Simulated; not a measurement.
**SiO2 (C2/c, No. 15, 18 atoms in the cell; start mp-12787): band gap by level of theory**

No measured value is used here.

```csv
level (code),value (eV),cell (Å³/atom)
LDA,5.86,12.09
PBE,5.62,13.82
PBEsol,5.70,13.03
PBE-D3(BJ),5.84,12.59
PBE-D4,5.84,12.54
r²SCAN,6.59,12.65
r²SCAN-D4,6.69,12.29
r²SCAN+rVV10,6.63,12.14
HSE06,7.77,12.65
```

Computed values are for a static lattice.  LDA, PBE, PBEsol, PBE-D3(BJ), PBE-D4, r²SCAN, r²SCAN-D4, r²SCAN+rVV10, HSE06: the gap is read on the k mesh or supercell of the run alone and can be too large. LDA, PBE, PBEsol, PBE-D3(BJ), PBE-D4, r²SCAN, r²SCAN-D4, r²SCAN+rVV10: the relaxation could not lower the start's symmetry, so the cell can be a saddle point above a distorted one. Values are at the level's own equilibrium cell; HSE06 at the r²SCAN cell. K meshes differ between the levels. The program's density-functional and Hartree–Fock values are scalar-relativistic unless marked +SOC, with PAW data made under PBE.

A start named mp-… is a Materials Project structure, which need not be a measured phase.

The program is a first-principles code.
